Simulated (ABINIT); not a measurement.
A user runs ABINIT on Al₁₂Tc (Im-3, 13 atoms in the cell) and asks whether the run is sound. The aim is a self-consistent single point with DFT, PBEsol, plane waves, norm-conserving pseudopotentials (PseudoDojo nc-sr-04 PBEsol standard).

Cell that was meant: a = 6.4482 Å, b = 6.4482 Å, c = 6.4482 Å, α = 109.47°, β = 109.47°, γ = 109.47°.

Part of the input:

```
         9.7353633306    0.0000000000    2.6311792785
        -2.7001246179    7.0352387127    4.4040594341
         0.0000000000    0.0000000000    0.0000000000
cellcharge 1
ecut 84 Ry
occopt 3
tsmear 0.05 eV
nband 33
kptopt 1
ngkpt 5 5 5
nshiftk 1
```

Log, with long lists cut:

```
 Symmetries : space group Im -3 (#204); Bravais cI (body-center cubic)

 -outvars: echo values of preprocessed input variables --------
   [... lines left out ...]

 getcut: wavevector=  0.0000  0.0000  0.0000  ngfft=  72  72  72
         ecut(hartree)=     42.000   => boxcut(ratio)=   2.02536

12 -116133 2 -1 1876                          pspcod,pspxc,lmax,lloc,mmax
     nproj     2     2     2

12 -116133 2 -1 1474                          pspcod,pspxc,lmax,lloc,mmax
     nproj     2     2     2

   1.22469109E+03                                ecore*ucvol(ha*bohr**3)

_setup2: Arith. and geom. avg. npw (full set) are   18111.504   18111.489
--- !BeginCycle
solver: {iscf: 7, nstep: 100, nline: 4, wfoptalg: 0, }
tolerances: {tolvrs: 1.00E-12, }
...

     iter   Etot(hartree)      deltaE(h)  residm     vres2
 ETOT  1  -112.70877371438    -1.127E+02 4.620E-02 2.580E+03
 ETOT  2  -112.94625691446    -2.375E-01 5.052E-03 1.173E+03
 ETOT  3  -112.82478548506     1.215E-01 5.950E-03 2.420E+03
 ETOT  4  -113.04535645208    -2.206E-01 1.889E-03 3.165E+00
 ETOT  5  -113.04504223233     3.142E-04 1.353E-03 6.430E+00
 ETOT  6  -113.04559421030    -5.520E-04 4.926E-04 2.423E-01
 ETOT  7  -113.04561836362    -2.415E-05 4.166E-04 3.660E-04
 ETOT  8  -113.04561840625    -4.264E-08 1.956E-04 7.765E-05
 ETOT  9  -113.04561841139    -5.138E-09 2.539E-04 4.329E-07
 ETOT 10  -113.04561841141    -1.882E-11 1.209E-04 2.999E-08
 ETOT 11  -113.04561841141    -1.236E-12 1.423E-04 8.127E-12
 ETOT 12  -113.04561841142    -1.030E-11 6.081E-05 1.402E-11
 ETOT 13  -113.04561841142    -1.108E-12 6.409E-05 5.360E-13
 At SCF step   13       vres2   =  5.36E-13 < tolvrs=  1.00E-12 =>converged.

 Cartesian components of stress tensor (hartree/bohr^3)
  sigma(1 1)=  2.36036818E-04  sigma(3 2)=  0.00000000E+00
  sigma(2 2)=  2.36036818E-04  sigma(3 1)=  0.00000000E+00
  sigma(3 3)=  2.36036818E-04  sigma(2 1)=  0.00000000E+00

 ----iterations are completed or convergence reached----

 reduced coordinates (array xred) for   13 atoms
       0.308100000838      0.187000000275      0.495100001113
       0.691899999162      0.812999999725      0.504899998887
       0.691899999162      0.187000000275      0.878899999437
       0.308100000838      0.812999999725      0.121100000563
       0.495100001113      0.308100000838      0.187000000275
   [... lines left out ...]
 Fermi (or HOMO) energy (eV) =   8.25860   Average Vxc (eV)= -10.22621
total_energy        : -1.13045618411422E+02
   [... lines left out ...]
monopole_correction :  1.29321604505603E-01
monopole_correction_eV:  3.51901982159307E+00
...

-Cartesian components of stress tensor (GPa)         [Pressure= -6.9444E+00 GPa]
- sigma(1 1)=  6.94444176E+00  sigma(3 2)=  0.00000000E+00
- sigma(2 2)=  6.94444176E+00  sigma(3 1)=  0.00000000E+00
- sigma(3 3)=  6.94444176E+00  sigma(2 1)=  0.00000000E+00

 Calculation completed.
```

Is this run sound? If not, what is wrong?

The run is not sound. The fault is an unintended net charge. A charged periodic cell changes the electron count and is neutralised by a uniform background, so energy, forces and pressure belong to another system. To fix it, remove the charge. The run converged in 13 iterations without an error; against the sound input the pressure goes from 1.54 to -6.94 GPa and the largest force goes from 0.029 to 0.130 eV/Å.

An input that runs soundly differs in these lines (not the only fix; some lines may just follow from the change or write a value another way):
```diff
-cellcharge 1
-nband 33
+nband 34
```

With that input, the run converged in 12 iterations: free energy E − TS -3067.75 eV; Fermi level (on the code's own zero) 8.60 eV; pressure 1.54 GPa; largest force (vector length) 0.029 eV/Å (DFT, PBEsol, plane waves, norm-conserving pseudopotentials (PseudoDojo nc-sr-04 PBEsol standard)).

On the sound input: the starting cell comes from a database of computed structures (which also holds hypothetical and non-ambient phases and stackings), without a prior relaxation at this level. Its lattice was rescaled by a random factor within 2.5 % of one. Spin polarisation is off.
